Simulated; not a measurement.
La on the 1x1 (111) surface of fcc Ni, ferromagnetic, one in a 2x2 cell, started at the site 'hollow Ni-Ni-Ni over Ni at depth 4.0 Å'

The numbers are results of PBE (plane waves to 420 eV, PAW), not measurements.

Model: 17-atom slab, 6.0 Å thick at the start under the adsorbate (thin: gaps and levels are the slab's own), 7x7x1 mesh, Fermi-Dirac 0.1 eV, dipole correction, 8 atoms held, the rest relaxed; start symmetry kept, larger cells not searched; spin-polarised, no spin-orbit, no U, no dispersion correction. At the end La is bonded to the 3 Ni around the hollow; the next Ni are much farther away. In PBE this state lies 0.05 eV over the lowest of the starts that converged ('hollow Ni-Ni-Ni over Ni at depth 2.0 Å').

```json
{
  "adsorption energy against an atom of fcc La": "-1.92 eV",
  "work_function_of_the_top_face": "2.44 eV",
  "change_of_the_work_function": "-2.64 eV",
  "change_of_the_step_from_the_bottom_to_the_top_vacuum_level_against_the_clean_slab": "-2.62 eV",
  "height of the binding atom over the mean of the host atoms within 0.3 Å of the top one": "2.041 Å",
  "magnetic_moment_of_the_cell": "8.38 μB",
  "nearest_host_atoms_of_the_binding_atom": "Ni at 2.54 Å, Ni at 2.54 Å, Ni at 2.54 Å",
  "largest_move_of_a_host_atom": "0.16 Å",
  "cost": "around 40 core-minutes (rough)"
}
```

A negative adsorption energy means that the adsorbate is more stable on the surface than in its reference.
